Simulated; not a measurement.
The starting structures come from a database of crystals and need not be the phases stable at ambient conditions.

 Where the default PAW files enter, the runs use the earlier of the program's two default sets.

Crystal: CaSnF6 (R-3, not sure to be the ambient phase, 8 atoms a cell, 17.8 Å³ an atom); both levels run on this one cell.

Complex bands along the normal of (001) by the program (plane waves, PAW, no spin-orbit coupling). r2SCAN gives a gap of 6.63 eV and a slowest mid-gap decay of 0.585 1/Å.

**Question.** What does PBE give on the same cell, and what does that do to the current through 2 nm?

**Answer.** Gap 5.77 eV, κ = 0.549 1/Å. The mid-gap transmission through 2 nm changes by exp(2 × 20 × (0.585 − 0.549)) = a factor of 4.2 against r2SCAN.

The program is an electronic-structure code.
